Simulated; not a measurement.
## Magnetic orders in Cr

The reference is Cr in the bcc (W type) structure (space group Im-3m, No. 229; non-magnetic).

```
CELL_PARAMETERS angstrom
     -1.42395     1.42395     1.42395
      1.42395    -1.42395     1.42395
      1.42395     1.42395    -1.42395
ATOMIC_POSITIONS crystal
  Cr 0.00000 0.00000 0.00000
```

Each order is relaxed in cell and atoms; arrows give the starting signs on the magnetic atoms.

Computed with PBE, PAW, 420 eV (no spin-orbit coupling), earlier PAW set.

Notes on the quantities. energy relative to the base: σ→0; to 0.01 eV only: unlike meshes or grids.

```csv
variant,energy relative to the base,volume per atom
base,0.00 eV/atom,11.55 Å³
"↑↓ start, q = (1/2, 1/2, 1/2), 2 atoms",___,___
"↑↓ start, q = (0, 0, 1/2), 2 atoms",0.00 eV/atom,11.55 Å³
non-magnetic,0.00 eV/atom,11.55 Å³
```

**Question.** Complete the table.

**Answer.** 
- ↑↓ start, q = (1/2, 1/2, 1/2), 2 atoms, energy relative to the base: -0.01 eV/atom
- ↑↓ start, q = (1/2, 1/2, 1/2), 2 atoms, volume per atom: 11.77 Å³

Other magnetic orders, which the real material may have, were not ruled out. No phonon test of stability was made. Starting moments died away, wholly or in part, for the base and ↑↓ start, q = (0, 0, 1/2), 2 atoms; another magnetic solution may exist. Spin-polarised in the final run: ↑↓ start, q = (1/2, 1/2, 1/2), 2 atoms; the other runs are not. Real Cr is antiferromagnetic at low temperature and ambient pressure, with a long-period spin-density wave. The ↑↓ order with q = (1/2, 1/2, 1/2) is its simple commensurate approximation; the one-atom base cell can't hold either.
